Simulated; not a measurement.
Start from ZnS in the wurtzite structure (space group P6_3mc, No. 186; a = 3.8451 Å, c = 6.3057 Å). Axes: x lies along a and z along c of the hexagonal cell.

All numbers come from PBE (plane waves to 420 eV, PAW, without spin-orbit coupling), earlier PAW set.

Before the change:

| Quantity | Value |
|---|---|
| Electron mass | 0.16 mₑ along c, 0.18 mₑ across (at Γ) |
| Valence-band top at Γ | 0.00, 0.00, -0.07 eV |

Modification: the cell is compressed by 0.94 % along x with no lateral relaxation; the atoms relax in the strained cell.

Q: How does this affect the stress, electron mass, energy relative to the base and valence-band top at Γ?

A: The stress (xx, yy, zz, yz, xz, xy; compression positive) is (1.10, 0.50, 0.37, 0.00, 0.00, 0.00) GPa; the electron mass goes from 0.16 mₑ along c, 0.18 mₑ across (at Γ) to 0.16 mₑ along z, 0.18 mₑ across (at Γ); the energy goes up by 0.6 meV/atom; the valence-band top at Γ (three highest levels, from the VBM) goes from 0.00, 0.00, -0.07 eV to 0.00, -0.04, -0.12 eV.

The levels and masses belong to the bands next to the band gap. Masses are band curvatures over ±0.01 Å⁻¹ around the edge. No phonon test of stability was made.

The program is an electronic-structure code.
